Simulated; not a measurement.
DFT, PBE, plane waves, the program's default PAW files: bcc Li, atoms displaced (Li128), 128 atoms. Basis and mesh were picked for this test and aren't claimed converged.

Input:
```yaml
crystal:
  lattice:
    - [14.04, 0.0, 0.0]
    - [0.0, 14.04, 0.0]
    - [0.0, 0.0, 14.04]
  atoms:
    - { symbol: Li, position: [0.998235, 0.996253, 0.003476] }
    - { symbol: Li, position: [0.126521, 0.125727, 0.124596] }
    - { symbol: Li, position: [0.996997, 0.00158, 0.250127] }
    - { symbol: Li, position: [0.124671, 0.126022, 0.376403] }
    - { symbol: Li, position: [0.999581, 0.998189, 0.499366] }
    - { symbol: Li, position: [0.120171, 0.12351, 0.625308] }
    - { symbol: Li, position: [0.996803, 0.997191, 0.751518] }
... (118 lines of coordinates left out) ...
    - { symbol: Li, position: [0.875132, 0.876309, 0.625935] }
    - { symbol: Li, position: [0.750105, 0.750014, 0.748696] }
    - { symbol: Li, position: [0.875865, 0.87699, 0.879678] }
kpoints:
  mp_grid: { grid: [2, 2, 2] }
hamiltonian:
  xc: pbe
  pseudopotentials: { kind: paw }
scf:
  occupations: { method: fermi_dirac, width: 0.1 }
output:
  forces: true
```

The program reports k-points after symmetry: 8, bands at the start: 320, electrons: 384, plane waves at Γ: 54339, cutoff (eV): 420, FFT grid: 96×96×96, symmetry operations: 1.

It runs on a single node (Arm Neoverse V2, 96 cores on 1 socket, no SMT, 1 L3 cache group).

Wall times, medians of two to five repeats, each run alone on the node (launch to exit). Processes are pinned to neighbouring cores unless said otherwise. Build: release build for Arm (Neoverse V2), one process with threads. Other compilers and libraries give other times. Scratch files lie in a memory file system.

Started as
```bash
OMP_NUM_THREADS=88 DFT_TIMINGS=1 dft run --backend cpu --threads 88 --max-ram 200GiB --events-out run.ndjson --runs-dir run.runs --progress --plain run.yaml
```
(88 threads, scf.eigensolver.kind = auto (default), scf.eigensolver.cushion = auto (default)) it takes 8.6 s and 32787 applications of H to a band.

Q: How long does it take after this change: scf.eigensolver.kind = davidson, scf.eigensolver.cushion = true?

A: About 24 s (2 runs within 1 %): 2.8× as long. The largest move is in band solves (diag): 6.1 s to 21 s. The band solves carry the change: the iterations make 32257 against 55624 applications of H to a band, at 0.19 against 0.38 ms of diag time each. What the program resolved moves too: band solver from band_cg to davidson. Applications of H to a band go from 32787 to 60752. Change in the result: energy under 0.001 meV/atom, forces (largest component) 0.082 meV/Å.
